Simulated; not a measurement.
# Band offsets of MgSe against BeTe

Offsets in eV, MgSe less BeTe, by the potential line-up in superlattices of n layers of BeTe and m of MgSe; cells without a usable line-up are left out; lattices are PBE's; HSE06 edges stand on the PBE line-up; where a layer carries a field, the mean of both interfaces. Materials are held in the type named, stable or not. At left-anion interfaces the BeTe layer ends in Te on both sides (Te–Mg bonds), at left-cation ones in Be (Be–Se bonds); plain (001) cells have one interface of each kind.

Values marked by level come from PBE (plane waves to 420 eV, PAW); HSE06 (plane waves to 420 eV, PAW). Geometries and values that name no level are of the first. No spin–orbit coupling; with elements this heavy it can move edges by tenths of an eV. HSE06 ran on meshes of its own (5×5×4, 5×5×3, 5×4×5, 6×6×2); its edges and gaps are taken over the mesh and over extra points off it, mostly where PBE has its edges.

```
type and plane          in-plane lattice  n/m   interfaces  ΔEv PBE  ΔEc PBE  ΔEv HSE06  ΔEc HSE06
----------------------  ----------------  ---  -----------  -------  -------  ---------  ---------
(1) zinc blende (001)               BeTe  6/6   left-anion    -1.41        –      -1.61      -0.84
(2) zinc blende (001)               BeTe  6/6  left-cation    -1.26        –      -1.45      -0.68
(3) zinc blende (001)               BeTe  6/6        plain    -1.34        –      -1.54      -0.77
(4) zinc blende (001)               MgSe  6/6   left-anion    -1.64        –      -1.85      -0.51
(5) zinc blende (001)               MgSe  6/6  left-cation    -1.42        –      -1.63      -0.30
(6) zinc blende (001)               MgSe  6/6        plain    -1.54        –      -1.75      -0.41
(7) zinc blende (110)               BeTe  7/7        plain    -1.15        –      -1.34      -0.77
(8) zinc blende (110)                 Ge  7/7        plain    -1.31        –      -1.50      -0.74
(9) zinc blende (110)               MgSe  7/7        plain    -1.60        –      -1.80      -0.80
(10) zinc blende (111)              BeTe  4/5        plain    -1.19        –      -1.38      -0.70
(11) zinc blende (111)                Ge  4/5        plain    -1.30        –      -1.49      -0.66
```
